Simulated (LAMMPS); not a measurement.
Symmetric tilt boundaries about [001] in Ta (bcc) at 0 K, each the lowest of many starting structures.

Model: classical force field (static), pair style eam/alloy, file CuTa.eam.alloy; code LAMMPS.

```json
[
 {"rotation (°)": "12.7", "energy": "1.02 J/m²", "Σ": "41", "excess volume": "0.07 Å", "plane": "(910)"},
 {"rotation (°)": "14.3", "energy": "1.09 J/m²", "Σ": "65", "excess volume": "0.09 Å", "plane": "(810)"},
 {"rotation (°)": "15.2", "energy": "1.12 J/m²", "Σ": "229", "excess volume": "0.09 Å", "plane": "(15 2 0)"},
 {"rotation (°)": "16.3", "energy": "1.14 J/m²", "Σ": "25", "excess volume": "0.11 Å", "plane": "(710)"},
 {"rotation (°)": "18.9", "energy": "1.24 J/m²", "Σ": "37", "excess volume": "0.13 Å", "plane": "(610)"},
 {"rotation (°)": "22.6", "energy": "1.29 J/m²", "Σ": "13", "excess volume": "0.17 Å", "plane": "(510)"},
 {"rotation (°)": "24.2", "energy": "1.35 J/m²", "Σ": "205", "excess volume": "0.15 Å", "plane": "(14 3 0)"},
 {"rotation (°)": "25.1", "energy": "1.37 J/m²", "Σ": "85", "excess volume": "0.15 Å", "plane": "(920)"},
 {"rotation (°)": "28.1", "energy": "1.41 J/m²", "Σ": "17", "excess volume": "0.12 Å", "plane": "(410)"},
 {"rotation (°)": "31.9", "energy": "1.40 J/m²", "Σ": "53", "excess volume": "0.18 Å", "plane": "(720)"},
 {"rotation (°)": "36.9", "energy": "1.28 J/m²", "Σ": "5", "excess volume": "0.20 Å", "plane": "(310)"},
 {"rotation (°)": "41.1", "energy": "1.42 J/m²", "Σ": "73", "excess volume": "0.14 Å", "plane": "(830)"},
 {"rotation (°)": "43.6", "energy": "1.47 J/m²", "Σ": "29", "excess volume": "0.11 Å", "plane": "(520)"},
 {"rotation (°)": "45.2", "energy": "1.49 J/m²", "Σ": "169", "excess volume": "0.14 Å", "plane": "(12 5 0)"},
 {"rotation (°)": "46.4", "energy": "1.50 J/m²", "Σ": "29", "excess volume": "0.15 Å", "plane": "(730)"},
 {"rotation (°)": "47.9", "energy": "1.51 J/m²", "Σ": "97", "excess volume": "0.15 Å", "plane": "(940)"},
 {"rotation (°)": "49.6", "energy": "1.50 J/m²", "Σ": "205", "excess volume": "0.15 Å", "plane": "(13 6 0)"},
 {"rotation (°)": "53.1", "energy": "1.41 J/m²", "Σ": "5", "excess volume": "0.14 Å", "plane": "(210)"},
 {"rotation (°)": "56.6", "energy": "1.44 J/m²", "Σ": "109", "excess volume": "0.14 Å", "plane": "(13 7 0)"},
 {"rotation (°)": "59.5", "energy": "1.40 J/m²", "Σ": "65", "excess volume": "0.14 Å", "plane": "(740)"},
 {"rotation (°)": "60.5", "energy": "1.37 J/m²", "Σ": "193", "excess volume": "0.14 Å", "plane": "(12 7 0)"},
 {"rotation (°)": "61.9", "energy": "1.32 J/m²", "Σ": "17", "excess volume": "0.14 Å", "plane": "(530)"},
 {"rotation (°)": "64", "energy": "1.33 J/m²", "Σ": "89", "excess volume": "0.15 Å", "plane": "(850)"},
 {"rotation (°)": "67.4", "energy": "1.25 J/m²", "Σ": "13", "excess volume": "0.16 Å", "plane": "(320)"},
 {"rotation (°)": "70", "energy": "1.19 J/m²", "Σ": "149", "excess volume": "0.15 Å", "plane": "(10 7 0)"},
 {"rotation (°)": "71.1", "energy": "1.15 J/m²", "Σ": "37", "excess volume": "0.15 Å", "plane": "(750)"}
]
```
